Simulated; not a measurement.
## Y2C (R-3m, No. 166): lattice constant a by level of theory

No measured value is used here.

Put these levels in order of the lattice constant a that they give for Y2C (R-3m, No. 166), smallest first: LDA, PBE, PBE-D3(BJ), r²SCAN.

LDA (3.525 Å), PBE-D3(BJ) (3.575 Å), PBE (3.608 Å), r²SCAN (3.618 Å)

The program's density-functional and Hartree–Fock values are scalar-relativistic unless marked +SOC, with PAW data made under PBE.
